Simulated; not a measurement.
**AlFe: element substitutions**

The reference is AlFe in the CsCl type structure (space group Pm-3m, No. 221; a = 2.845 Å; ferromagnetic).

Each row replaces one element on all its sites; cell and atoms are relaxed.

Calculations: plane-wave PAW DFT at the PBEsol level (unnamed code 420 eV), scalar-relativistic without spin-orbit coupling.

For the base:

* **Volume per atom**: 11.52 Å³

### Question
The aim is a volume per atom between 9.99 Å³ and 10.83 Å³. Which of these changes reaches it?
(A) Al → B
(B) Al → P
(C) Fe → Ni

### Answer
B, Al → P. It gives 10.38 Å³; Al → B gives 7.46 Å³; Fe → Ni gives 11.72 Å³. Changes not listed may reach it too

Other magnetic orders, which the real material may have, were not ruled out. Stability against distortions was not tested. As relaxed here, FeB and FeP are hypothetical phases, not in the database extracts checked. Starting moments died away, wholly or in part, for Al → B and Fe → Ni; another magnetic solution may exist. Spin-polarised in the final run: base and FeP; the other runs are not. An odd electron count without spin: FeB and AlNi.
